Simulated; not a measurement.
H on the 1x1 (001) surface of C54 TiSi2 (cut with top plane 2 Si + Ti), one in a 1x1 cell, energies for each (19.9 Å²). Energies are against ½ H2(g), without zero-point or thermal terms; each row is named by its start (#2, #3: further inequivalent places of a kind).

Host crystal: C54 TiSi2, a metal or without a clear band gap (PBE).

Calculation: PBE (plane waves to 420 eV, PAW).

Set-up: 13 atoms, 6.4 Å thick at the start under the adsorbate (thin: gaps and levels are the slab's own); mesh 8x8x1; 0.1 eV smearing; dipole correction on; 6 atoms held, the rest relaxed; each run with such symmetry as its start has; no spin, no spin-orbit, no U, no dispersion correction.

A negative adsorption energy means that the adsorbate is more stable on the surface than in its reference. Starts that drift may end in the same place. Heights count from the host atoms within 0.3 Å of the top one.

```csv
starting site,E_ads (eV),height (Å),nearest host atom (Å),bonded to,Δ work function (eV),lateral drift (Å)
top Si,-0.08,1.56,Si 1.54,Si,0.38,0.6
top Ti,0.22,1.81,Ti 1.75,Ti,2.22,0.0
hollow Si-Si-Ti,-0.15,1.23,Si 1.67,Si + Ti,0.27,0.5
hollow Si-Si-Ti #2,-0.15,1.23,Si 1.67,Si + Ti,0.28,1.1
bridge Si-Si (span 3.0 Å),0.29,1.23,Si 1.87,2 Si,0.18,0.0
```
